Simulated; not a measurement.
**P: response to strain**

The reference is P in the black-P type structure (space group Cmce, No. 64; a = 3.302 Å, b = 10.691 Å, c = 4.467 Å; layered, stacked along the Cartesian y axis). Axes: x, y, z lie along a, b, c of the conventional cell.

Strains are applied to the cell and any free atomic positions relax; under biaxial strain the out-of-plane vector relaxes too.

Calculations: r2SCAN+rVV10, spin-orbit coupling left out.

For the base:

The pressure is 0.0 GPa.

Notes on the quantities. pressure: mean of the normal stresses.

The aim is a pressure between 2.2 GPa and 2.9 GPa. Which of these changes reaches it?
A) isotropic strain +1.08 %
B) isotropic strain −1.65 %
C) biaxial strain +0.48 %, plane normal [001]

B, isotropic strain −1.65 %. It gives 2.4 GPa; biaxial strain +0.48 %, plane normal [001] gives -0.4 GPa; isotropic strain +1.08 % gives -1.35 GPa. Changes not listed may reach it too

A case with no gap was solved on a k-mesh chosen for an insulator, which is coarse for it. Relaxations started from symmetric cells, and stability against distortions was not tested.
